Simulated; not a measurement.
This concerns the strain energy of Si, cell A over cell B. The value is E(A) − E(B), in meV per atom.

A: Si (distorted diamond, Imma), 4 atoms in the cell, strained: lattice held at the given values, k-point mesh 6×8×8 on the run's own vectors.
```
Si
1.0
    5.44750     0.00000     0.00000
    0.00000     3.85196     0.00000
    0.00000     0.00000     3.82867
Si
4
Cartesian
  0.00221   0.00000   0.00000
  1.35967   1.92598   0.00000
  2.72596   1.92598   1.91433
  4.08342   3.85196   1.91433
```

B: Si (diamond, Fd-3m), 2 atoms in the cell, k-point mesh 10×10×10 on the run's own vectors.
```
Si
1.0
    0.00000     2.73485     2.73485
    2.73485     0.00000     2.73485
    2.73485     2.73485     0.00000
Si
2
Direct
  0.75000   0.75000   0.75000
  0.50000   0.50000   0.50000
```

Computed with an electronic-structure code (plane waves, PAW), its PAW set soft_1, cutoff 420 eV, 500 eV for r2SCAN. The structures are at rest with PBE, within the held lattices; other levels are single points on them. HSE06 runs on coarser k-point meshes, mended by the PBE difference between the two meshes. Neutral cells; Fermi-Dirac smearing of at most 0.05 eV in the solids, energies taken to zero width. The lattices are those relaxed with PBE or held as stated, so at other levels the solids can be strained, which adds to the spread. A dispersion term (D3(BJ), or D4 for r2SCAN) was computed beside these levels and is taken off wherever the name lacks it. No zero-point or thermal terms.

### Question
Estimate the value that r2SCAN returns for this input.

### Answer
-1 meV/atom for A less B. This doesn't make the strained cell a more stable form of Si: B keeps the lattice relaxed with PBE, which is wider than r2SCAN's own, and A is the more compact cell.

### Question
How does the value move with the functional?

### Answer
```tsv
Method	value (meV/atom)	less r2SCAN
PBE	2	3
HSE06	-3	-2
```

The levels span 5 meV/atom, from HSE06 (-3) to PBE (2).

The program is a first-principles code.
